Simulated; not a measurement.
rock salt PbS, (001) cell, strained to PbSe -2.0% (held in plane at the lattice of PbSe strained by -2 %): strain +1.44 and +1.44 % in plane, -0.44 % along the normal after relaxing.

```yaml
crystal:
  lattice:
    - [4.30939, 0.00000, 0.00000]
    - [0.00000, 4.30939, 0.00000]
    - [0.00000, 0.00000, 5.98175]
  atoms:
    - { symbol: Pb, position: [0.00000, 0.00000, 0.00000] }
    - { symbol: S, position: [0.50000, 0.50000, 0.00000] }
    - { symbol: Pb, position: [0.50000, 0.50000, 0.50000] }
    - { symbol: S, position: [0.00000, 0.00000, 0.50000] }
```

Values marked by level come from PBE (plane waves to 420 eV, PAW); PBE with spin-orbit coupling (plane waves to 420 eV, PAW); HSE06 (plane waves to 420 eV, PAW); HSE06 with spin-orbit coupling (plane waves to 420 eV, PAW). Geometries and values that name no level are of the first. Values not marked SOC have no spin–orbit coupling. Its k-point mesh 7×7×5, Fermi–Dirac width 0.01 eV. HSE06 ran on meshes of its own (5×5×4, 4×4×3); its edges and gaps are taken over the mesh and over extra points off it, mostly where PBE has its edges.

All levels ran on one geometry.

```tsv
level	mesh	gap (eV)	valence edge over the mean potential (eV)	conduction edge (eV)
PBE	7×7×5	0.56	3.30	3.86
HSE06	5×5×4	…	…	…
PBE+SOC	7×7×5	0.11	3.28	3.39
HSE06+SOC	4×4×3	…	…	…
```

**Question.** Complete the blanks.

**Answer.** 
- HSE06, gap (eV): 1.03
- HSE06, valence edge over the mean potential (eV): 2.99
- HSE06, conduction edge (eV): 4.02
- HSE06+SOC, gap (eV): 0.52
- HSE06+SOC, valence edge over the mean potential (eV): 2.98
- HSE06+SOC, conduction edge (eV): 3.51
